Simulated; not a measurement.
MgSe (model structure, started from the tenorite type, Fm-3m, No. 225, 4 atoms in the cell), treated with PBE (PAW).

Numerical settings: plane-wave cutoff 500 eV, 10×10×6 k mesh (along the axes of the cell as run), Fermi–Dirac smearing 0.05 eV, scalar-relativistic PAW data made under PBE.

Cell (relaxed at this level):

```
MgSe
1.0
    3.36410    -1.94773    -0.25256
    3.36410     1.94773    -0.25256
   -1.76649     0.00000     6.51168
Mg Se
2 2
Cartesian
  1.68205   0.97387  -0.12628
  0.79881  -0.97387   3.12956
  2.92248  -0.97387   1.37537
  2.03923   0.97387   4.63121
```

### Question
Estimate the band gap that the calculation returns.

### Answer

* **band gap**: 1.77 eV (on the SCF k mesh)

Spin–orbit coupling is not included.

Static lattice: no zero-point or thermal effects.

Cost on a shared machine: about 100 core-seconds (a rough figure).

A model structure was made by putting elements into a prototype or built by hand; here it ended with the formula and space group of a phase in our tables.

The program is a quantum-chemistry and plane-wave code.
